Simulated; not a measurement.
Structures of equal composition on the (0001) surface of wurtzite CdS (Cd plane on top): 2x2 In adatom at H3; 2x2 In adatom at T4. The slabs share one bottom face, and each structure is named by its start. These are constructed structures in small cells; real faces may alloy, dewet or reconstruct in larger ones, and not all known structures of the face are among them. Slabs of about 14 Å with all that they carry, Fermi-Dirac smearing of 0.025 eV. Bottom of the slabs: H caps. Relaxed from the named starts with such symmetry as they have, on meshes of like density; energies extrapolated to zero smearing; no spin-orbit coupling, no U. Spin-polarised runs, if any, are marked in brackets, and their order is one that fits the cell; the others ran without spin.

Host crystal: wurtzite CdS, with a band gap (PBE, scalar-relativistic without spin-orbit coupling).

All values below come from PBE (plane waves to 420 eV, PAW).

### Question
Order them by energy per 1x1 cell (lowest first) at the level PBE.

### Answer
2x2 In adatom at T4 (0.000 eV (1 Cd–In, 1 In–S bonds broke) [spin, 0.5 μB a cell], no gap over 0.04 eV on the mesh), 2x2 In adatom at H3 (0.024 eV [spin, 0.8 μB a cell], no gap over 0.04 eV on the mesh)
